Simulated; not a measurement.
Effect of pressure 15 GPa on PbTiO3

Base system: PbTiO3 in the cubic perovskite structure (space group Pm-3m, No. 221; a = 3.920 Å).

It is then changed as follows: cell and atoms relaxed at a pressure of 15 GPa.

Computed with PBEsol (PAW, without spin-orbit coupling), earlier PAW set. Γ-centred 9×9×9 mesh, Fermi–Dirac width 0.05 eV.

The volume per atom shrinks by 0.787 Å³, from 12.04 Å³ to 11.26 Å³ and the density grows by 0.58 g/cm³, from 8.36 g/cm³ to 8.94 g/cm³. The lattice parameter a falls by 0.0873 Å (3.920 Å → 3.832 Å) and the shortest interatomic distance falls by 0.044 Å, from 1.960 Å to 1.916 Å. The enthalpy H = E + PV relative to the base's energy is +1.09 eV/atom and the band gap falls by 0.12 eV, from 1.58 eV to 1.46 eV. The gap character is still direct at X and the mean gap deformation potential ΔEg/Δln V amounts to +1.8 eV. The width of the top valence band increases by 0.23 eV, from 1.33 eV to 1.56 eV and the valley order (the lowest conduction-band minima on the path, energy above the VBM, named in the base's zone) goes from Γ 1.58 eV; a point along ⟨100⟩, about 0.1 Å⁻¹ from Γ 1.58 eV; X along ⟨100⟩ 1.58 eV; a point along ⟨111⟩, about 0.7 Å⁻¹ from Γ 2.61 eV to X along ⟨100⟩ 1.46 eV; a point along ⟨100⟩, about 0.7 Å⁻¹ from Γ 1.46 eV; Γ 1.46 eV; a point along ⟨111⟩, about 0.7 Å⁻¹ from Γ 2.58 eV.

Final structure:

```
PbTiO3
1.0
    3.83218     0.00000     0.00000
    0.00000     3.83218     0.00000
    0.00000     0.00000     3.83218
Pb Ti O
1 1 3
Direct
  0.00000   0.00000   0.00000
  0.50000   0.50000   0.50000
  0.00000   0.50000   0.50000
  0.50000   0.50000   0.00000
  0.50000   0.00000   0.50000
```

Spin-orbit coupling, missing from the scalar runs, can matter with Pb. Load acts through the strain it causes; cell and atoms are relaxed under it. Whether these cells are dynamically stable was not tested. Competing high-pressure phases were not computed. The final runs are not spin-polarised. Many cubic perovskites are stable only at high temperature; tilts and polar distortions were not tested. This is not the structure that PbTiO3 has at room temperature and ambient pressure.
